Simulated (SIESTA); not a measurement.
Checking a run of SIESTA on Sc₆CoTe₂ (P-62m, 9 atoms in the cell). The aim is a self-consistent single point with DFT, LDA PW92, numerical atomic orbitals DZP, PseudoDojo LDA standard norm-conserving potentials (rewritten from UPF to PSML).

Cell that was meant: a = 7.7294 Å, b = 7.7294 Å, c = 3.7849 Å, α = 90.00°, β = 90.00°, γ = 120.00°.

Part of the input:

```
XC.authors                   PW92
PAO.BasisSize                DZP
PAO.EnergyShift              0.01 Ry
MeshCutoff                   30 Ry
%block kgrid.MonkhorstPack
    4   0   0  0.0
    0   4   0  0.0
```

Log, with long lists cut:

```
reinit: Reading from file input.fdf

reinit: System Name: Sc6CoTe2
reinit: System Label: Sc6CoTe2

NOTE on units for spin output:
   [... lines left out ...]
        0.000000    0.000000    3.784940

outcell: Cell vector modules (Ang)   :    7.729370    7.729370    3.784940
outcell: Cell angles (23,13,12) (deg):     90.0000     90.0000    120.0000
outcell: Cell volume (Ang**3)        :    195.8294
new_DM -- step:     1
Initializing Density Matrix...

Attempting to read DM from file... Failed...
DM filled with atomic data (user-defined):

InitMesh: MESH = 24 x 24 x 16 = 9216
InitMesh: Mesh cutoff (required, used) =    30.000    35.528 Ry

stepf: Fermi-Dirac step function
        iscf     Eharris(eV)        E_KS(eV)     FreeEng(eV)     dDmax    Ef(eV) dHmax(eV)
   scf:    1   -17798.716012   -17799.422804   -17799.975559  0.883141 -4.586399 17.457581
     spin moment: {S} , |S| = {        0.0        0.0    0.44942 }     0.44942
   scf:    2   -17807.101535   -17803.970992   -17804.532991  0.098983 -4.527026 13.040008
     spin moment: {S} , |S| = {        0.0        0.0    0.60647 }     0.60647
   scf:    3   -17804.208326   -17806.183779   -17806.706895  0.516547 -4.603050  5.649451
   [... lines left out ...]
     spin moment: {S} , |S| = {        0.0        0.0   -0.00049 }    -0.00049
   scf:   45   -17807.240560   -17807.240560   -17807.923840  0.000020 -4.627175  0.000013
     spin moment: {S} , |S| = {        0.0        0.0   -0.00035 }    -0.00035
   scf:   46   -17807.240560   -17807.240560   -17807.923840  0.000013 -4.627174  0.000007
     spin moment: {S} , |S| = {        0.0        0.0   -0.00026 }    -0.00026
   scf:   47   -17807.240560   -17807.240560   -17807.923840  0.000003 -4.627174  0.000005
     spin moment: {S} , |S| = {        0.0        0.0   -0.00024 }    -0.00024
SCF Convergence by DM+H criterion
max |DM_out - DM_in|         :     0.0000034781
max |H_out - H_in|      (eV) :     0.0000054957
SCF cycle converged after 47 iterations

Using DM_out to compute the final energy and forces

siesta: E_KS(eV) =           -17807.2406

siesta: E_KS - E_eggbox =    -17807.2406

siesta: Atomic forces (eV/Ang):
     1    9.668361    0.029070    0.000000
     2   -4.837360   -8.378561    0.000000
     3   -4.809000    8.387579    0.000000
     4    9.939292    0.007848   -0.000000
     5   -5.053938   -8.753680   -0.000000
     6   -4.962849    8.611604   -0.000000
     7   -0.013574   -0.023516    0.000000
     8    0.003570   -0.003985    0.000000
     9   -0.005236    0.001101    0.000000
   Tot   -0.070735   -0.122540    0.000000
   [... lines left out ...]
siesta: FreeEng =    -17807.923840
siesta: Cell volume =        195.829376 Ang**3
siesta:        2199.90748096       2086.45740047  kBar
   [... lines left out ...]
     3    -0.139345   11.139345   -0.000049  Sc
     4     0.194925   10.805075   -0.000001  Sc
     5     0.196318   10.803682   -0.000001  Sc
     6     0.194925   10.805075   -0.000001  Sc
     7     0.597023   16.402977   -0.000084  Co
     8    -0.382397   16.382397    0.000000  Te
     9    -0.382397   16.382397    0.000000  Te
 Total     0.000000               -0.000236
```

Is anything amiss in this input, and did it matter?

The run is not sound. The fault is a real-space grid far too coarse for these potentials. MeshCutoff sets the grid on which the density and the local potentials are held, not the atomic-orbital basis, which stays the same. At 30 Ry the grid cannot resolve their rapid variation near the nuclei, and energies, forces and stress go wrong. To fix it, raise the mesh cutoff and check convergence. The run converged in 47 iterations without an error; against the sound input the free energy goes down by 7.00 eV/atom, the pressure goes from -7.13 to 220.0 GPa and the largest force goes from 0.378 to 10.11 eV/Å.

An input that runs soundly differs in these lines (not the only fix; some lines may just follow from the change or write a value another way):
```diff
-MeshCutoff                   30 Ry
+MeshCutoff                   400 Ry
```

With that input, the run converged in 33 iterations: free energy E − TS -17744.9628 eV; Fermi level (on the code's own zero) -4.54 eV; pressure -7.13 GPa; largest force (vector length) 0.378 eV/Å; size of the cell's spin moment 0.00 μB (DFT, LDA PW92, numerical atomic orbitals DZP, PseudoDojo LDA standard norm-conserving potentials (rewritten from UPF to PSML)).

On the sound input: the starting cell comes from a database of computed structures (which also holds hypothetical and non-ambient phases and stackings), without a prior relaxation at this level. The starting moments vanished: the run ended non-magnetic, which need not be the lowest state. Values carry the incompleteness of an atom-centred basis. With a pressure of about -7 GPa the cell is away from its equilibrium volume at this level.
